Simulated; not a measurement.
In an H-capped Si nanowire along [110], 30 atoms a period besides the caps, the lowest empty band has its minimum at Γ and lies 0.076 eV higher 0.0502 Å⁻¹ away along the axis.

Level of theory: PBE (plane waves to 420 eV, PAW). Mesh 1×1×8. No spin polarisation. Isolated but for its images some 11 Å away. An idealised model, cut from the bulk lattice. Only distortions within the start's symmetry and period were free.

Q: Estimate the electron mass along the axis.

A: For a parabola ΔE = ħ²Δk²/2m, and ħ²/2mₑ = 3.810 eV Å². So m/mₑ = 3.810 × 0.0502²/0.076 = 0.13. The curvature over a step a third as long gives 0.13; the band is close to a parabola here.
